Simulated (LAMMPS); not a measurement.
Symmetric tilt boundaries about [001] in Ge (diamond structure) at 0 K, each the lowest of many starting structures.

Level of theory: classical force field (static), pair style tersoff, file SiCGe.tersoff (SiCGe.tersoff-Si(D)-Ge), run in LAMMPS.

```json
[
 {"rotation (°)": "14.3", "energy": "1.17 J/m²", "Σ": "65", "excess volume": "0.22 Å", "plane": "(810)"},
 {"rotation (°)": "31.9", "energy": "1.05 J/m²", "Σ": "53", "excess volume": "0.16 Å", "plane": "(720)"},
 {"rotation (°)": "53.1", "energy": "0.761 J/m²", "Σ": "5", "excess volume": "0.10 Å", "plane": "(210)"},
 {"rotation (°)": "59.5", "energy": "0.892 J/m²", "Σ": "65", "excess volume": "0.07 Å", "plane": "(740)"},
 {"rotation (°)": "61.9", "energy": "0.878 J/m²", "Σ": "17", "excess volume": "0.07 Å", "plane": "(530)"},
 {"rotation (°)": "73.7", "energy": "1.05 J/m²", "Σ": "25", "excess volume": "0.24 Å", "plane": "(430)"}
]
```

Caution (rows 14.3; 31.9; 59.5; 61.9; 73.7): the lowest energy was reached by under three starts, so a lower structure may have been missed.
